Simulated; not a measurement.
Defect calculation: Sn vacancy (V_Sn) in beta tin

All values below come from PBE, PAW (plane waves to 420 eV). Details: 32-site cell; 5×5×3 Γ-centred k-points; start: the Sn site; no spin–orbit coupling; not converged in cell size; the relaxation kept the symmetry of the starting site.

Neighbours after relaxation, in Å: of the emptied site: Sn 3.08, Sn 3.08, Sn 3.08, Sn 3.08, Sn 3.21, Sn 3.21.

Formation energies E_f are those of the neutral cell. Chemical conditions: host crystal and elements as references (Δμ(Sn) = 0.00 eV; only phases computed here count, gases as isolated molecules at 0 K). Reference phases: Sn: beta tin.

```
charge         moment (μB)  largest move off a lattice site (Å)  E_f, host crystal and elements as references (eV)
------  ------------------  -----------------------------------  -------------------------------------------------
0       not spin-polarised                                 0.07                                               0.69
```

All states together cost very roughly 18 core-minutes.
